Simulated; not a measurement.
Hypothetical P6_3/mmc SnS2, stacking variants

Base system: SnS2 in the 2H-MoS2 type structure (space group P6_3/mmc, No. 194; a = 3.5888 Å, c = 11.8889 Å; a hypothetical phase, not in the database extracts checked; layered, stacked along the Cartesian z axis).

Each stacking is fully relaxed; a/√3 is a third of the long diagonal of a hexagonal layer's cell, and shifts in brackets are in units of the in-plane vectors.

Level of theory: PBE-D3(BJ) (PAW; 420 eV plane waves; without spin-orbit coupling).

Notes on the quantities. energy relative to the base: σ→0; to 0.01 eV only: unlike meshes or grids.

| change | energy relative to the base | density | band gap |
|---|---|---|---|
| base | 0.00 eV/atom | 4.58 g/cm³ | zero |
| one layer a cell, next layer not shifted, start P-6m2 | +0.04 eV/atom | 3.98 g/cm³ | 0.34 eV |
| two layers a cell, second turned by 180° and shifted by a/√3 the other way, start P6_3/mmc | -0.01 eV/atom | 4.61 g/cm³ | 0.19 eV |
| one layer a cell, next layer shifted by a/√3 one way, start R3m | -0.01 eV/atom | 4.65 g/cm³ | 0.18 eV |
| two layers a cell, second turned by 180° and shifted by a/√3 one way, start P6_3/mmc | +0.04 eV/atom | 3.99 g/cm³ | 0.39 eV |
| two layers a cell, second shifted by a/√3 one way, start P-6m2 | 0.00 eV/atom | 4.60 g/cm³ | zero |

Stability against distortions was not tested. The final runs are not spin-polarised. Gaps under 0.05 eV, about the width of the smearing, are given as zero. The zero or small gap of SnS2 can change with the level of theory.
